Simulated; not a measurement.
Start of a relaxation of (AlAs)6/(InP)6 zinc blende (001) superlattice on AlAs:

```yaml
crystal:
  lattice:
    - [4.05122, 0.00000, 0.00000]
    - [0.00000, 4.05122, 0.00000]
    - [0.00000, 0.00000, 35.53537]
  atoms:
    - { symbol: Al, position: [0.00000, 0.00000, 0.00000] }
    - { symbol: As, position: [0.50000, 0.00000, 0.04029] }
    - { symbol: Al, position: [0.50000, 0.50000, 0.08058] }
    - { symbol: As, position: [0.00000, 0.50000, 0.12088] }
    - { symbol: Al, position: [0.00000, 0.00000, 0.16117] }
    - { symbol: As, position: [0.50000, 0.00000, 0.20146] }
    - { symbol: Al, position: [0.50000, 0.50000, 0.24175] }
    - { symbol: As, position: [0.00000, 0.50000, 0.28204] }
    - { symbol: Al, position: [0.00000, 0.00000, 0.32234] }
    - { symbol: As, position: [0.50000, 0.00000, 0.36263] }
    - { symbol: Al, position: [0.50000, 0.50000, 0.40292] }
    - { symbol: As, position: [0.00000, 0.50000, 0.44321] }
    - { symbol: In, position: [0.00000, 0.00000, 0.48488] }
    - { symbol: P, position: [0.50000, 0.00000, 0.52792] }
    - { symbol: In, position: [0.50000, 0.50000, 0.57096] }
    - { symbol: P, position: [0.00000, 0.50000, 0.61400] }
    - { symbol: In, position: [0.00000, 0.00000, 0.65704] }
    - { symbol: P, position: [0.50000, 0.00000, 0.70008] }
    - { symbol: In, position: [0.50000, 0.50000, 0.74313] }
    - { symbol: P, position: [0.00000, 0.50000, 0.78617] }
    - { symbol: In, position: [0.00000, 0.00000, 0.82921] }
    - { symbol: P, position: [0.50000, 0.00000, 0.87225] }
    - { symbol: In, position: [0.50000, 0.50000, 0.91529] }
    - { symbol: P, position: [0.00000, 0.50000, 0.95833] }
```

The numbers are results of PBE (plane waves to 420 eV, PAW), not measurements. Scalar-relativistic, without spin–orbit coupling. Its k-point mesh 6×6×1, Fermi–Dirac width 0.01 eV.

Held fixed: cell quantities a, b, angles; free forces relaxed under 0.02 eV/Å.

Question: What does it relax into, and how much energy is released?

Answer: The energy falls by 0.236 eV, and the end has space group Pmm2, which the start had and the run cannot lower.

```yaml
crystal:
  lattice:
    - [4.05122, 0.00000, 0.00000]
    - [0.00000, 4.05122, 0.00000]
    - [0.00000, 0.00000, 35.73390]
  atoms:
    - { symbol: Al, position: [0.00000, 0.00000, 0.99913] }
    - { symbol: As, position: [0.50000, 0.00000, 0.03910] }
    - { symbol: Al, position: [0.50000, 0.50000, 0.07908] }
    - { symbol: As, position: [0.00000, 0.50000, 0.11913] }
    - { symbol: Al, position: [0.00000, 0.00000, 0.15916] }
    - { symbol: As, position: [0.50000, 0.00000, 0.19920] }
    - { symbol: Al, position: [0.50000, 0.50000, 0.23924] }
    - { symbol: As, position: [0.00000, 0.50000, 0.27927] }
    - { symbol: Al, position: [0.00000, 0.00000, 0.31932] }
    - { symbol: As, position: [0.50000, 0.00000, 0.35938] }
    - { symbol: Al, position: [0.50000, 0.50000, 0.39950] }
    - { symbol: As, position: [0.00000, 0.50000, 0.43888] }
    - { symbol: In, position: [0.00000, 0.00000, 0.48567] }
    - { symbol: P, position: [0.50000, 0.00000, 0.52897] }
    - { symbol: In, position: [0.50000, 0.50000, 0.57235] }
    - { symbol: P, position: [0.00000, 0.50000, 0.61568] }
    - { symbol: In, position: [0.00000, 0.00000, 0.65901] }
    - { symbol: P, position: [0.50000, 0.00000, 0.70233] }
    - { symbol: In, position: [0.50000, 0.50000, 0.74566] }
    - { symbol: P, position: [0.00000, 0.50000, 0.78898] }
    - { symbol: In, position: [0.00000, 0.00000, 0.83230] }
    - { symbol: P, position: [0.50000, 0.00000, 0.87561] }
    - { symbol: In, position: [0.50000, 0.50000, 0.91887] }
    - { symbol: P, position: [0.00000, 0.50000, 0.96272] }
```
